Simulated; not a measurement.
**CH4 on monolayer 1H WS2, one in a 3x3 cell, started at the site 'bridge S-S (span 3.2 Å)'**

Host crystal: monolayer 1H WS2, with a band gap (PBE, scalar-relativistic without spin-orbit coupling).

The numbers are results of PBE with D3(BJ) dispersion (plane waves to 420 eV, PAW), not measurements.

Set-up: 32 atoms; mesh 2x2x1; 0.01 eV smearing; dipole correction on; 1 atoms held, the rest relaxed; no symmetry held; no spin, no spin-orbit, no U. At the end no host atom lies within bonding distance. In D3-corrected PBE it is, or lies within 0.03 eV of, the lowest of the starts that converged.

- adsorption energy against CH4(g): -0.16 eV
- change of the step from the bottom to the top vacuum level, against the clean slab: -0.027 eV
- energy released by relaxation: 0.84 eV
- height of the binding atom over the mean of the host atoms within 0.3 Å of the top one: 3.298 Å
- nearest host atoms of the binding atom: S at 3.58 Å, S at 3.76 Å, S at 4.28 Å
- largest move of a host atom: 0.01 Å
- cost: around 15 core-minutes (rough)

A negative adsorption energy means that the adsorbate is more stable on the surface than in its reference.
